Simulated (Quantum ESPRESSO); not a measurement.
**Quantum ESPRESSO run on Ge3N4 (Fd-3m, 14 atoms in the cell): self-consistent single point**

Method of the run: revPBE, GBRV 1.5 ultrasoft (PBE) pseudopotentials (plane waves; Quantum ESPRESSO).

Input as run:

```fortran
&CONTROL
   calculation = 'scf',
   prefix = 'scf',
   outdir = './tmp',
   pseudo_dir = './',
   tprnfor = .true.,
   tstress = .true.,
/
&SYSTEM
   ibrav = 2,
   A = 8.3897800000,
   nat = 14,
   ntyp = 2,
   ecutwfc = 50,
   ecutrho = 250,
   occupations = 'smearing',
   smearing = 'gauss',
   degauss = 0.00147,
   input_dft = 'revpbe',
/
&ELECTRONS
   conv_thr = 1.0e-11,
   mixing_beta = 0.4,
/
ATOMIC_SPECIES
Ge    72.6300  ge_pbe_v1.4.uspp.F.UPF
N     14.0070  n_pbe_v1.2.uspp.F.UPF
ATOMIC_POSITIONS {angstrom}
Ge   -5.2436125000    5.2436125000    5.2436125000
Ge   -3.1461675000    5.2436125000    3.1461675000
Ge   -3.1461675000    3.1461675000    5.2436125000
Ge   -5.2436125000    3.1461675000    3.1461675000
Ge    0.0000000000    0.0000000000    0.0000000000
Ge   -2.0974450000    2.0974450000    2.0974450000
N    -3.2146281048    5.1751518952    5.1751518952
N    -7.2725968952    7.2725968952    7.2725968952
N    -5.1751518952    3.2146281048    5.1751518952
N    -5.3120731048    5.3120731048    7.2725968952
N    -5.1751518952    5.1751518952    3.2146281048
N    -5.3120731048    7.2725968952    5.3120731048
N    -3.2146281048    3.2146281048    3.2146281048
N    -7.2725968952    5.3120731048    5.3120731048
K_POINTS {automatic}
4 4 4  0 0 0
```

Output, abridged:

```
     G-vector sticks info
     --------------------
     sticks:   dense  smooth     PW     G-vecs:    dense   smooth      PW
     Sum        2161    1735    499                66299    47591    7119

     bravais-lattice index     =            2
     lattice parameter (alat)  =      15.8544  a.u.
     unit-cell volume          =     996.2959 (a.u.)^3
     number of atoms/cell      =           14
     number of atomic types    =            2
     number of electrons       =       124.00
     number of Kohn-Sham states=           74
     kinetic-energy cutoff     =      50.0000  Ry
     charge density cutoff     =     250.0000  Ry
     scf convergence threshold =      1.0E-11
     mixing beta               =       0.4000
     number of iterations used =            8  plain     mixing
     Exchange-correlation= REVPBE
                           (   1   4   4   4   0   0   0)

     crystal axes: (cart. coord. in units of alat)
               a(1) = (  -0.500000   0.000000   0.500000 )
               a(2) = (   0.000000   0.500000   0.500000 )
               a(3) = (  -0.500000   0.500000   0.000000 )

     reciprocal axes: (cart. coord. in units 2 pi/alat)
               b(1) = ( -1.000000 -1.000000  1.000000 )
               b(2) = (  1.000000  1.000000  1.000000 )
               b(3) = ( -1.000000  1.000000 -1.000000 )

     ./ge_pbe_v1.4.uspp.F.UPF
     Pseudo is Ultrasoft + core correction, Zval = 14.0
     Using radial grid of  873 points,  6 beta functions with:
     Q(r) pseudized with  8 coefficients,  rinner =    1.400   1.400   1.400
                                                       1.400   1.400

     ./n_pbe_v1.2.uspp.F.UPF
     Pseudo is Ultrasoft + core correction, Zval =  5.0
     Using radial grid of  729 points,  4 beta functions with:
     Q(r) pseudized with  8 coefficients,  rinner =    0.900   0.900   0.900

     atomic species   valence    mass     pseudopotential
   [... lines left out ...]
        12        N      tau(  12) = (  -0.6331600   0.8668400   0.6331600  )
        13        N      tau(  13) = (  -0.3831600   0.3831600   0.3831600  )
        14        N      tau(  14) = (  -0.8668400   0.6331600   0.6331600  )

     number of k points=     8  Gaussian smearing, width (Ry)=  0.0015
                       cart. coord. in units 2pi/alat
        k(    1) = (   0.0000000   0.0000000   0.0000000), wk =   0.0312500
        k(    2) = (  -0.2500000   0.2500000  -0.2500000), wk =   0.2500000
        k(    3) = (   0.5000000  -0.5000000   0.5000000), wk =   0.1250000
        k(    4) = (   0.0000000   0.5000000   0.0000000), wk =   0.1875000
        k(    5) = (   0.7500000  -0.2500000   0.7500000), wk =   0.7500000
        k(    6) = (   0.5000000   0.0000000   0.5000000), wk =   0.3750000
        k(    7) = (   0.0000000  -1.0000000   0.0000000), wk =   0.0937500
        k(    8) = (  -0.5000000  -1.0000000   0.0000000), wk =   0.1875000

     Dense  grid:    66299 G-vectors     FFT dimensions: (  60,  60,  60)

     Smooth grid:    47591 G-vectors     FFT dimensions: (  60,  60,  60)

     Initial potential from superposition of free atoms

     starting charge     123.9947, renormalised to     124.0000
     Self-consistent Calculation

     iteration #  1     ecut=    50.00 Ry     beta= 0.40
     Davidson diagonalization with overlap
     ethr =  1.00E-02,  avg # of iterations =  2.1

     total energy              =   -1442.71736578 Ry
     estimated scf accuracy    <       3.42189480 Ry

     iteration #  2     ecut=    50.00 Ry     beta= 0.40
     Davidson diagonalization with overlap
     ethr =  2.76E-03,  avg # of iterations =  2.0

     total energy              =   -1443.50659167 Ry
     estimated scf accuracy    <       0.10723979 Ry

     iteration #  3     ecut=    50.00 Ry     beta= 0.40
     Davidson diagonalization with overlap
     ethr =  8.65E-05,  avg # of iterations =  6.2

     total energy              =   -1443.51105951 Ry
     estimated scf accuracy    <       0.03259418 Ry

   [... 8 blocks of this kind left out ...]

     iteration # 12     ecut=    50.00 Ry     beta= 0.40
     Davidson diagonalization with overlap
     ethr =  3.33E-12,  avg # of iterations =  2.0

     total energy              =   -1443.51414873 Ry
     estimated scf accuracy    <          1.1E-11 Ry

     iteration # 13     ecut=    50.00 Ry     beta= 0.40
     Davidson diagonalization with overlap
     ethr =  1.00E-13,  avg # of iterations =  3.0
     End of self-consistent calculation

          k = 0.0000 0.0000 0.0000 (  5961 PWs)   bands (ev):

   -13.2898 -13.2898 -13.2898 -13.2819 -13.2819 -13.2819 -13.2134 -13.2134
   -13.2078 -13.2078 -12.8789 -12.8789 -12.8789 -12.8156 -12.7776 -12.7776
   -12.6960 -12.6960 -12.6960 -12.6909 -12.6909 -12.6909 -12.6650 -12.6650
   -12.6650 -12.6556 -12.6556 -12.6136 -12.6136 -12.6136  -6.5338  -3.8571
    -2.8800  -2.8800  -2.8800  -1.9358  -1.9358  -1.9358   0.8283   1.8278
     2.5839   2.5839   2.5839   4.9317   4.9317   7.1572   7.1572   7.1572
     8.7241   8.7241   8.7241   9.5133   9.5133   9.5133  10.6323  10.6323
    10.6323  10.7733  10.7733  11.0676  11.0676  11.0676  12.7105  13.1806
    13.1806  13.1806  13.4335  16.1332  17.1090  17.1090  17.1090  19.2038
    19.2038  19.2038

          k =-0.2500 0.2500-0.2500 (  5961 PWs)   bands (ev):

   -13.2890 -13.2890 -13.2869 -13.2843 -13.2828 -13.2828 -13.2130 -13.2130
   -13.2082 -13.2082 -12.8775 -12.8580 -12.8580 -12.8011 -12.7746 -12.7746
   -12.7111 -12.7111 -12.6987 -12.6961 -12.6873 -12.6873 -12.6733 -12.6645
   -12.6645 -12.6582 -12.6582 -12.6252 -12.6252 -12.6136  -6.2471  -4.1767
    -3.3078  -2.7934  -2.7934  -2.2504  -2.1237  -2.1237   1.4458   2.5281
     2.8882   2.8882   3.4918   5.3095   5.3095   6.3004   7.0270   7.0270
     8.1970   8.2212   8.2212   8.8652   9.0224   9.3601   9.3601  10.0568
    10.0568  10.5170  10.5170  10.8270  10.9769  10.9769  13.6204  14.1170
    14.1170  14.2777  14.3971  16.5624  17.5951  17.6799  17.6799  18.3195
    18.9502  18.9502

   [... 6 blocks of this kind left out ...]

     the Fermi energy is    11.7763 ev

!    total energy              =   -1443.51414873 Ry
     estimated scf accuracy    <          4.2E-12 Ry
     smearing contrib. (-TS)   =      -0.00000000 Ry
     internal energy E=F+TS    =   -1443.51414873 Ry

     The total energy is F=E-TS. E is the sum of the following terms:
     one-electron contribution =    -686.12538354 Ry
     hartree contribution      =     464.17482964 Ry
     xc contribution           =    -394.55840779 Ry
     ewald contribution        =    -827.00518703 Ry

   [... lines left out ...]
     atom    2 type  1   force =    -0.00000000   -0.00000000   -0.00000000
     atom    3 type  1   force =     0.00000000   -0.00000000    0.00000000
     atom    4 type  1   force =    -0.00000000   -0.00000000   -0.00000000
     atom    5 type  1   force =    -0.00000000   -0.00000000    0.00000000
     atom    6 type  1   force =     0.00000000    0.00000000    0.00000000
     atom    7 type  2   force =    -0.00229831   -0.00229831   -0.00229831
     atom    8 type  2   force =     0.00229831   -0.00229831   -0.00229831
     atom    9 type  2   force =     0.00229831    0.00229831   -0.00229831
     atom   10 type  2   force =    -0.00229831    0.00229831   -0.00229831
     atom   11 type  2   force =     0.00229831   -0.00229831    0.00229831
     atom   12 type  2   force =    -0.00229831   -0.00229831    0.00229831
     atom   13 type  2   force =    -0.00229831    0.00229831    0.00229831
     atom   14 type  2   force =     0.00229831    0.00229831    0.00229831

     Total force =     0.011259     Total SCF correction =     0.000005

          total   stress  (Ry/bohr**3)                   (kbar)     P=      -36.78
  -0.00025003  -0.00000000   0.00000000          -36.78       -0.00        0.00
  -0.00000000  -0.00025003  -0.00000000           -0.00      -36.78       -0.00
   0.00000000  -0.00000000  -0.00025003            0.00       -0.00      -36.78

   JOB DONE.
```

The run converged in 13 iterations.

The starting cell comes from a database of computed structures (which also holds hypothetical and non-ambient phases and stackings), without a prior relaxation at this level. Its lattice was rescaled by a random factor within 2.5 % of one. With a pressure of about -4 GPa the cell is away from its equilibrium volume at this level.

Cost on one core of a shared machine: roughly 90 s.
